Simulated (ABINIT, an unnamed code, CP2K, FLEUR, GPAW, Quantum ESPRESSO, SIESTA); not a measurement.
## MgF2 (Pnnm, 6 atoms in the cell) computed with different codes at matched settings

Self-consistent single point.

```
CELL_PARAMETERS angstrom
      4.57943     0.00000     0.00000
      0.00000     4.66913     0.00000
      0.00000     0.00000     3.04935
ATOMIC_POSITIONS crystal
  Mg 0.50000 0.50000 0.50000
  Mg 0.00000 0.00000 0.00000
  F  0.78583 0.17982 0.50000
  F  0.21417 0.82018 0.50000
  F  0.28583 0.32018 0.00000
  F  0.71417 0.67982 0.00000
```

All programs got the same cell, k-point mesh and kind of occupations (some realise fixed ones as a very narrow smearing) (in the unnamed code's words: kpoints.mp_grid.grid = 6 6 9; scf.occupations.method = fixed); potentials, basis and cutoffs are each program's usual ones.

```tsv
code	model	pressure (GPa)	largest force (eV/Å)	gap on the mesh (eV)	k-points	cutoff
SIESTA	LDA PW92, numerical atomic orbitals DZP, PseudoDojo LDA standard norm-conserving potentials (rewritten from UPF to PSML)	-8.76	0.113	6.566	168	grid 300 Ry
GPAW	LDA (Perdew-Wang 92), GPAW PAW datasets LDA (gpaw-data 1.0.1)	–	0.087	6.809	80	950 eV
Quantum ESPRESSO	LDA (PZ), GBRV 1.5 ultrasoft (LDA) pseudopotentials	-5.04	0.089	6.799	80	40 Ry
CP2K	LDA (Pade form), GPW, DZVP-MOLOPT-SR-GTH basis, GTH-PADE potentials (GTH_POTENTIALS)	-1.76	0.073	6.672	324	grid 1000 Ry
FLEUR	LDA (Perdew-Zunger), all-electron FLAPW (FLEUR), scalar-relativistic valence	–	0.095	6.979	80	Kmax 4.3 1/bohr
ABINIT	LDA (PW92), norm-conserving pseudopotentials (PseudoDojo nc-sr-04 LDA standard)	-4.83	0.095	6.839	80	42 Ha
unnamed code	LDA (PW92), PAW files made with PBE	-5.25	0.092	6.824	80	default
```

A dash marks a value that a program does not give, or that is left out as unsure.

Gaps are read on the mesh.

The spread over the programs that give each value: pressure within 7.00 GPa; largest force within 0.040 eV/Å; gap on the mesh within 0.413 eV.

The starting cell comes from a database of computed structures (which also holds hypothetical and non-ambient phases and stackings), without a prior relaxation at this level. Its lattice was rescaled by a random factor within 2.5 % of one. On the unnamed code's run: In the base run, with a pressure of about -5 GPa the cell is away from its equilibrium volume at this level.

Problem. Why do the programs differ, and what cannot be compared?

Solution. Differences of this kind can come from the potentials, where these differ, and from what each basis and cutoff leave unconverged. The zero of total energies and Fermi levels follows the potentials and each program's conventions, so they are not compared here. SIESTA and CP2K use small atom-centred bases, whose incompleteness enters pressures, forces and empty levels differently from a plane-wave cutoff. FLEUR treats all electrons, but the usual bases taken here (sphere radii, linearisation, local orbitals, empty states) were not tested for convergence, so the values are no reference for the others. The unnamed code's pressure is given at a fixed set of plane waves, as the other plane-wave codes print theirs; with its correction for the finite basis it is -4.64 GPa (the shift of 0.61 GPa shows how far the cutoff is from converged). The pressure of GPAW is left out: its cutoff lies under the one at which its stress was checked. The same LDA comes in different parametrisations, which differ slightly. The programs reduce the same mesh by symmetry to different extents, which changes the work and not the result. In the pressure, SIESTA (by 3.72) and CP2K (by 3.28) lie more than 1 GPa from the median of the plane-wave programs. In the gap, SIESTA (by 0.251), CP2K (by 0.144) and FLEUR (by 0.162) lie more than 0.12 eV from the median of the plane-wave programs.

Left out of this page: Elk (unsound by tests on forces, stress, charge or solver warnings).

The unnamed code is a program for electronic structure.

Keys are those of the unnamed code.
